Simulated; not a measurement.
A computed series for Pt: response to strain

Take Pt in the fcc (Cu type) structure (space group Fm-3m, No. 225; relaxed with 0.1 eV smearing) as the base.

```
CELL_PARAMETERS angstrom
      0.00000     1.98594     1.98594
      1.98594     0.00000     1.98594
      1.98594     1.98594     0.00000
ATOMIC_POSITIONS crystal
  Pt 0.00000 0.00000 0.00000
```

Cartesian axes are those of the cell as printed.

Strains are applied to the cell and any free atomic positions relax; under biaxial strain the out-of-plane vector relaxes too.

All numbers come from an electronic-structure code, PBE, PAW, cutoff 420 eV, no spin-orbit coupling, earlier PAW set.

Notes on the quantities. pressure: mean of the normal stresses, compression positive.

| change | out-of-plane strain | pressure | shortest interatomic distance |
|---|---|---|---|
| base | – | 0.0 GPa | 5.307 bohr |
| biaxial strain −4.58 %, plane normal [001], relaxed out of plane | +6.51 % | 9.9 GPa | 5.064 bohr |
| biaxial strain +0.22 %, plane normal [001], relaxed out of plane | -0.31 % | -0.3 GPa | 5.305 bohr |
| biaxial strain +1.78 %, plane normal [001], relaxed out of plane | -2.55 % | -2.1 GPa | 5.288 bohr |
| biaxial strain +2.32 %, plane normal [110], relaxed out of plane | -2.18 % | -5.0 GPa | 5.191 bohr |
| uniaxial strain ε_xx = −1.23 % | – | 3.2 GPa | 5.275 bohr |

A biaxial case was relaxed in a doubled cell and then solved in the primitive one. No phonon test of stability was made. All final runs are without spin polarisation. Pt lies near a magnetic instability that expansion can trigger; it was not tested.
